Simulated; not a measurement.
N on the 1x1 (111) surface of fcc Au (the real clean face reconstructs), one in a 1x1 cell, energies for each (7.5 Å²). Energies are against ½ N2(g), without zero-point or thermal terms; each row is named by its start.

Computed with PBE (plane waves to 420 eV, PAW).

Set-up: 5 atoms, 7.2 Å thick at the start under the adsorbate (thin: gaps and levels are the slab's own); mesh 12x12x1; 0.1 eV smearing; dipole correction on; 2 atoms held, the rest relaxed; each run with such symmetry as its start has; spin-polarised, no spin-orbit, no U, no dispersion correction.

A negative adsorption energy means that the adsorbate is more stable on the surface than in its reference. Starts that drift may end in the same place. Heights count from the host atoms within 0.3 Å of the top one.

```json
[
 {"starting site": "top Au", "E_ads (eV)": "4.43", "height (Å)": "1.96", "nearest host atom (Å)": "Au 1.96", "bonded to": "Au", "Δ work function (eV)": "2.10", "lateral drift (Å)": "0.0", "moment (μB)": "2.1"},
 {"starting site": "hollow Au-Au-Au over Au at depth 2.4 Å", "E_ads (eV)": "3.85", "height (Å)": "1.18", "nearest host atom (Å)": "Au 2.07", "bonded to": "3 Au", "Δ work function (eV)": "1.31", "lateral drift (Å)": "0.0", "moment (μB)": "0.0"},
 {"starting site": "hollow Au-Au-Au over Au at depth 4.8 Å", "E_ads (eV)": "3.69", "height (Å)": "1.17", "nearest host atom (Å)": "Au 2.06", "bonded to": "3 Au", "Δ work function (eV)": "1.28", "lateral drift (Å)": "0.0", "moment (μB)": "0.0"},
 {"starting site": "bridge Au-Au (span 2.9 Å)", "E_ads (eV)": "3.69", "height (Å)": "1.17", "nearest host atom (Å)": "Au 2.06", "bonded to": "3 Au", "Δ work function (eV)": "1.28", "lateral drift (Å)": "0.8", "moment (μB)": "0.0"}
]
```
